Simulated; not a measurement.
Ru: response to strain

Consider Ru in the hcp (Mg type) structure (space group P6_3/mmc, No. 194; a = 2.676 Å, c = 4.224 Å; relaxed with 0.1 eV smearing). Axes: x lies along a and z along c of the hexagonal cell.

Strains are applied to the cell and any free atomic positions relax.

Method: LDA/PAW, no SOC.

Candidates:
(a) uniaxial strain ε_zz = −2.00 %
(b) uniaxial strain ε_zz = −2.50 %
(c) uniaxial strain ε_zz = +1.00 %
(d) uniaxial strain ε_zz = +1.50 %

Notes on the quantities. energy relative to the base: free energy F.

### Question
Order them by energy relative to the base, lowest first.

### Answer
(c) uniaxial strain ε_zz = +1.00 % (+2.9 meV/atom), (d) uniaxial strain ε_zz = +1.50 % (+6.6 meV/atom), (a) uniaxial strain ε_zz = −2.00 % (+13 meV/atom), (b) uniaxial strain ε_zz = −2.50 % (+20 meV/atom)

Stability against distortions was not tested. All final runs are without spin polarisation.
